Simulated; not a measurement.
MgS: response to strain

Start from MgS in the rock salt structure (space group Fm-3m, No. 225; a = 5.182 Å).

Strains are applied to the cell and any free atomic positions relax.

Method: Kohn–Sham DFT with the PBEsol functional, run with PAW and 420 eV plane waves, no spin-orbit coupling.

| change | volume per atom | smallest direct gap | electron mass |
|---|---|---|---|
| base | 17.39 Å³ | 3.69 eV | 0.53 mₑ along k, 0.29 mₑ across (at X) |
| isotropic strain −2.50 % | 16.12 Å³ | 4.32 eV | 0.54 mₑ along k, 0.29 mₑ across (at X) |
| isotropic strain −2.00 % | 16.37 Å³ | 4.19 eV | 0.54 mₑ along k, 0.29 mₑ across (at X) |
| isotropic strain −1.50 % | 16.62 Å³ | 4.06 eV | 0.54 mₑ along k, 0.29 mₑ across (at X) |
| isotropic strain −1.00 % | 16.88 Å³ | 3.93 eV | 0.53 mₑ along k, 0.29 mₑ across (at X) |
| isotropic strain −0.50 % | 17.13 Å³ | 3.81 eV | 0.53 mₑ along k, 0.29 mₑ across (at X) |
| isotropic strain +0.50 % | 17.66 Å³ | 3.57 eV | 0.53 mₑ along k, 0.29 mₑ across (at X) |
| isotropic strain +1.50 % | 18.19 Å³ | [?] | 0.52 mₑ along k, 0.29 mₑ across (at X) |
| isotropic strain +2.00 % | 18.46 Å³ | 3.24 eV | no reliable value |
| isotropic strain +3.00 % | 19.01 Å³ | 3.03 eV | 0.52 mₑ along k, 0.29 mₑ across (at X) |

Problem. What belongs in the blanks?

Solution. 
- isotropic strain +1.50 %, smallest direct gap: 3.35 eV

Effective masses come from finite differences of ±0.01 Å⁻¹. Along k means along the line from Γ to the band edge. Stability against distortions was not tested.
